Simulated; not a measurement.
MgO₂H₂ (P-3m1, No. 164), relaxed (plane waves) with several semilocal functionals. Each gives its own volume and its own bulk modulus:

| level | V0 (Å³/atom) | bulk modulus B0 (GPa) | ln V0 | ln B0 |
|---|---|---|---|---|
| LDA | 7.388 | 68.78 | 1.9999 | 4.2309 |
| r²SCAN | 8.007 | 46.41 | 2.0803 | 3.8375 |
| PBE | 8.520 | 28.34 | 2.1424 | 3.3443 |

Question: Fit a straight line to ln B0 against ln V0. What does it predict for PBEsol, whose volume is 7.873 Å³/atom?

Answer: With x = ln V0 and y = ln B0: means 2.07420 and 3.80423; Σ(Δx Δy) = -0.06287, Σ(Δx²) = 0.01021, so the slope is -6.16. At x = 2.0634 the line gives y = 3.80423 + (-6.16) × (2.0634 − 2.07420) = 3.8708, or 47.98 GPa. The run with PBEsol gives 49.71 GPa, +3.6 % from the line. The rows used scatter about it by up to 7.3 %, while the largest value lies 143 % above the smallest.

The program's density-functional and Hartree–Fock values are scalar-relativistic unless marked +SOC, with PAW data made under PBE.

The program is a quantum-chemistry and plane-wave code.
